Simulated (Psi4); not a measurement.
Psi4 1.11, HF/def2-svp, scf_type pk: Sn(Cl)2 ([Cl][Sn][Cl]), 3 atoms. The geometry is a generated start, not checked to be a minimum at this level.

```json
{
  "task": "energy",
  "method": "scf",
  "basis": "def2-svp",
  "memory": "7 GB",
  "e_convergence": "1e-08",
  "d_convergence": "1e-07",
  "guess": "auto, which took SAD (default)",
  "diis_max_vecs": "10 (default)",
  "scf_initial_accelerator": "adiis (default)",
  "effective_core_potentials": "those of the basis set, past Kr",
  "basis_functions": "62"
}
```

```xyz
3

Sn     0.0494    -0.0461     1.0218
Cl     1.1558     1.4003    -0.5061
Cl    -1.2052    -1.3542    -0.5157
```
Charge 0, spin multiplicity 1.

The reference run uses exact four-centre integrals (scf_type = pk). Each setting ran once; only counts and results are compared.

Measured:

```json
[
 {"setting": "scf_type = cd, cholesky_tolerance = 1e-06", "energy against the reference": "+0.20 meV/atom"},
 {"setting": "scf_type = cd, cholesky_tolerance = 1e-05", "energy against the reference": "+0.28 meV/atom"},
 {"setting": "scf_type = cd, cholesky_tolerance = 0.0001 (default)", "energy against the reference": "+5.3 meV/atom"},
 {"setting": "scf_type = cd, cholesky_tolerance = 0.01", "energy against the reference": "+1100 meV/atom"}
]
```

Question: Predict the row for scf_type = cd, cholesky_tolerance = 0.001.

Answer: energy against the reference: +59 meV/atom. From 0.01 to 1e-05 the shift falls by roughly a factor of ten or more per decade of the tolerance; from 1e-05 to 1e-06 it falls only from 0.28 to 0.20 meV/atom. No tighter tolerance was run, so these rows do not show how the rest of the shift goes away. Total energies are compared; such shifts often cancel in part in energy differences.
